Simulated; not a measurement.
Take K in the bcc (W type) structure (space group Im-3m, No. 229; a = 5.288 Å; relaxed with 0.1 eV smearing) as the base. Axes: x, y, z lie along the cube axes.

Computed with PBE (PAW; 420 eV plane waves; scalar-relativistic without spin-orbit coupling).

It is then changed as follows: the cell is compressed by 1.50 % along z with no lateral relaxation; the atoms relax in the strained cell.

Predict the new stress and energy relative to the base.

The stress (xx, yy, zz, yz, xz, xy; compression positive) comes out as (0.1, 0.1, 0.1, 0.0, 0.0, 0.0) GPa; the energy hardly moves.

Whether these cells are dynamically stable was not tested.
